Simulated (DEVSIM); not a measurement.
System: Ru/ZrO2/p-Si capacitor, at 300 K.

```csv
layer (left to right),material,thickness (nm),Na (cm⁻³)
1,ZrO2,26.0,-
2,Si,10000,6.2e15
```

Metal gate on the left, work function 4.7 eV. Fixed charge at the semiconductor interface 1.8e10 cm⁻² (in units of +e); no interface traps.

Constants are typed, rounded textbook-type inputs, not results; the design itself was drawn at random and stands for no fabricated device. Values at 300 K.

```
parameter      ZrO2       Si
-------------  ----  -------
gap (eV)        5.7    1.124
affinity (eV)   2.6     4.05
permittivity     25     11.7
Nc (cm⁻³)         -  2.86e19
Nv (cm⁻³)         -   3.1e19
```

Model (solved in DEVSIM): 1D Poisson equation in equilibrium, Boltzmann statistics, complete ionisation; no quantum confinement or tunnelling. Metal contacts follow the ideal Schottky-Mott rule: no Fermi-level pinning, no interface dipoles.

Tabulate band edges, carrier densities and field at 0.2 V on the gate.

Energies count from the Fermi level of the right contact; mesh points crowd at the junctions.

| x (μm) | Ec (eV) | Ev (eV) | n (cm⁻³) | p (cm⁻³) | field (V/cm) |
|---|---|---|---|---|---|
| 0.000 | 1.900 | -3.800 | < 1e2 | < 1e2 | 12000 |
| 0.001751 | 1.902 | -3.798 | < 1e2 | < 1e2 | 12000 |
| 0.006126 | 1.907 | -3.793 | < 1e2 | < 1e2 | 12000 |
| 0.01541 | 1.918 | -3.782 | < 1e2 | < 1e2 | 12000 |
| 0.02360 | 1.927 | -3.773 | < 1e2 | < 1e2 | 12000 |
| 0.02573 | 1.930 | -3.770 | < 1e2 | < 1e2 | 12000 |
| 0.02729 | 0.484 | -0.640 | 2.1e11 | 5.4e8 | 27000 |
| 0.03341 | 0.500 | -0.624 | 1.1e11 | 1.0e9 | 27000 |
| 0.04774 | 0.538 | -0.586 | 2.6e10 | 4.4e9 | 26000 |
| 0.08400 | 0.624 | -0.500 | 9.3e8 | 1.2e11 | 22000 |
| 0.1777 | 0.789 | -0.335 | 1600000 | 7.3e13 | 13000 |
| 0.5789 | 0.904 | -0.220 | 19000 | 6.2e15 | 21 |
| 1.505 | 0.904 | -0.220 | 19000 | 6.2e15 | ≈ 0 |
| 3.849 | 0.904 | -0.220 | 19000 | 6.2e15 | ≈ 0 |
| 8.218 | 0.904 | -0.220 | 19000 | 6.2e15 | ≈ 0 |
| 9.327 | 0.904 | -0.220 | 19000 | 6.2e15 | ≈ 0 |
| 9.756 | 0.904 | -0.220 | 19000 | 6.2e15 | ≈ 0 |
| 9.926 | 0.904 | -0.220 | 19000 | 6.2e15 | ≈ 0 |
| 9.999 | 0.904 | -0.220 | 19000 | 6.2e15 | ≈ 0 |
| 10.02 | 0.904 | -0.220 | 19000 | 6.2e15 | ≈ 0 |
| 10.02 | 0.904 | -0.220 | 19000 | 6.2e15 | ≈ 0 |
| 10.03 | 0.904 | -0.220 | 19000 | 6.2e15 | ≈ 0 |
